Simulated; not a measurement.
Starting structure for a constructed model of the (111)A surface of zinc-blende InSb, In-terminated, 2x2 Mg adatom at H3 (bottom of the slab: 3 H on 4 bottom sites).

```
CELL_PARAMETERS angstrom
      9.38685     0.00000     0.00000
     -4.69342     8.12925     0.00000
      0.00000     0.00000    31.50000
ATOMIC_POSITIONS crystal
  Sb 0.00000 0.00000 0.31255
  Sb 0.50000 0.00000 0.31255
  Sb 0.00000 0.50000 0.31255
  Sb 0.50000 0.50000 0.31255
  In 0.33333 0.16667 0.34297
  In 0.83333 0.16667 0.34297
  In 0.33333 0.66667 0.34297
  In 0.83333 0.66667 0.34297
  Sb 0.33333 0.16667 0.43421
  Sb 0.83333 0.16667 0.43421
  Sb 0.33333 0.66667 0.43421
  Sb 0.83333 0.66667 0.43421
  In 0.16667 0.33333 0.46462
  In 0.66667 0.33333 0.46462
  In 0.16667 0.83333 0.46462
  In 0.66667 0.83333 0.46462
  Sb 0.16667 0.33333 0.55587
  Sb 0.66667 0.33333 0.55587
  Sb 0.16667 0.83333 0.55587
  Sb 0.66667 0.83333 0.55587
  In 0.00000 0.00000 0.58628
  In 0.50000 0.00000 0.58628
  In 0.00000 0.50000 0.58628
  In 0.50000 0.50000 0.58628
  Sb 0.00000 0.00000 0.67752
  Sb 0.50000 0.00000 0.67752
  Sb 0.00000 0.50000 0.67752
  Sb 0.50000 0.50000 0.67752
  In 0.33333 0.16667 0.70794
  In 0.83333 0.16667 0.70794
  In 0.33333 0.66667 0.70794
  In 0.83333 0.66667 0.70794
  H  0.00000 0.00000 0.25668
  H  0.50000 0.00000 0.25668
  H  0.00000 0.50000 0.25668
  Mg 0.16667 0.33333 0.74332
```

Calculation: PBE (plane waves to 420 eV, PAW).

Set-up: 36 atoms, 15.3 Å thick at the start with caps and adatoms; mesh 3x3x1; 0.025 eV smearing; dipole correction on; 8 atoms held, the rest relaxed; start symmetry kept, larger cells not searched; spin-polarised, no spin-orbit, no U. Held atoms (counted from 1): 9, 10, 11, 12, 13, 14, 15, 16.

### Question
Which atoms move most when this structure relaxes, how far, and what energy is gained?

### Answer
the energy falls by 1.22 eV. The run ends with a moment of 0.5 μB a cell, a value that depends on the mesh. It is one candidate, not shown to be the stable structure of the face. Moves over a fifth of the largest (Å, atoms counted from 1):

```tsv
atom	Δx	Δy	Δz
In30	-0.10	-0.06	0.82
In32	0.06	0.04	-0.76
Mg36	0.09	0.05	0.48
Sb4	0.00	0.00	-0.45
H33	-0.02	0.01	0.28
H34	0.03	0.02	0.28
H35	0.00	-0.02	0.28
Sb26	0.01	0.01	0.27
Sb25	-0.24	0.11	-0.03
Sb27	-0.02	-0.26	-0.03
Sb1	0.05	-0.03	0.23
Sb2	-0.04	-0.02	0.24
Sb3	0.00	0.05	0.23
In8	-0.20	-0.12	0.00
In5	0.00	0.23	0.00
In7	0.20	-0.12	0.00
```

Path of the relaxation:

```
step  E − E_final (eV)
----  ----------------
1                1.217
3                0.366
4                0.193
6                0.061
8                0.027
10               0.006
11               0.002
13               0.000
```
